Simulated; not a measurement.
An input (PBE, no spin-orbit coupling):

Input:
```yaml
crystal:
  lattice:
    - [-0.0208309429, 3.0633739577, 3.0633739577]
    - [3.0633739577, -0.0208309429, 3.0633739577]
    - [3.0425430148, 3.0425430148, 0]
  atoms:
    - { symbol: Cd, position: [0, 0, 0] }
    - { symbol: Te, position: [0.5, 0.5, 0.5] }
basis: { ecutwfc: 420, ecutrho_ratio: 4, xc_grid: 2, fft_grid_basis: typed }
kpoints: { mp_grid: { grid: [16, 16, 16] } }
hamiltonian:
  xc: pbe
  dispersion: none
  pseudopotentials: { kind: paw }
scf: { occupations: { method: fermi_dirac, width: 0.1 }, convergence: { dr2_threshold: 0.0000000002 } }
relax: { f_tol: 0.005, max_steps: 50 }
output: { forces: true, stress: true }
checkpoint: { write: state.ck, write_every: 1000 }
```

Question: Which symmetry and how many k-points will the program report, and about how many plane waves at Γ?

Answer: Space group Immm (ITA 71) with 8 operations, k-points 621 of 4096, and 1131 plane waves at Γ.

The cells carry an imposed strain or load. Whether these cells are dynamically stable was not tested. The final runs are not spin-polarised. The cell was made from CdTe in the rock salt structure (space group Fm-3m, No. 225) by this change: tensor shear ε_xy = −0.68 %. This is not the structure that CdTe has at room temperature and ambient pressure.
